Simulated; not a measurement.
System: cubic perovskite PbTiO3 (cubic high-temperature phase). Method: PBEsol-D3(BJ) (plane waves, PAW).

Run with plane-wave cutoff 520 eV, 8×8×8 k mesh, Fermi–Dirac smearing 0.01 eV, no spin polarisation, scalar-relativistic PAW data made under PBE.

Cell (relaxed at this level):

Space group Pm-3m (No. 221); a = b = c = 3.8952 Å, α = β = γ = 90.00°

| atom | site | symmetry | x | y | z |
|---|---|---|---|---|---|
| Ti | 1b | m-3m | 0.5000 | 0.5000 | 0.5000 |
| Pb | 1a | m-3m | 0.0000 | 0.0000 | 0.0000 |
| O | 3c | 4/mm.m | 0.0000 | 0.5000 | 0.5000 |

Estimate the bulk modulus, band gap, Γ–Γ gap and pressure derivative B′ of the bulk modulus that the calculation returns.


- bulk modulus: 199 GPa
- band gap: 1.54 eV
- Γ–Γ gap: 2.67 eV
- pressure derivative B′ of the bulk modulus: 4.4

Note: the relaxation could not lower the start's symmetry, so the cell can be a saddle point above a distorted one.

Spin–orbit coupling is not included; with these elements it can move the gap by several tenths of an eV or more.

The program is a first-principles code.
